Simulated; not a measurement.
Consider interstitial Ni in silicon, neutral cell. Calculation: PBE, PAW (plane waves to 420 eV).

64-site cell at the relaxed PBE lattice, a 2×2×2 k-point mesh shifted by half a step, smearing 0.01 eV, spin-restricted, no finite-size correction. Static, classical nuclei. The charge state is imposed; whether it is stable for some Fermi level was not computed. Sites that were not tried may lie lower.

Barriers: single points on a 3×3×3 k-point mesh shifted by half a step at the bands' geometries.

The step: Ni moves alone to another site; the atom moves 1.30 Å along (-0.17, 0.00, 0.17) of the unit cell; the moving atom starts with neighbours 3 Si at 2.31, 3 Si at 2.39 Å and ends with 3 Si at 2.31, 3 Si at 2.39 Å.

Question: Give the migration barrier of this step at the level PBE, PAW.

Answer: 0.080 eV, the same both ways. At the saddle the moving atom has neighbours Si at 2.34, Si at 2.36, 2 Si at 2.48, Si at 2.54, 2 Si at 2.71, 2 Si at 2.75, Si at 2.93 Å. The saddle point's order was not checked, and it lies on a symmetry element of the cell, where a band can be held.
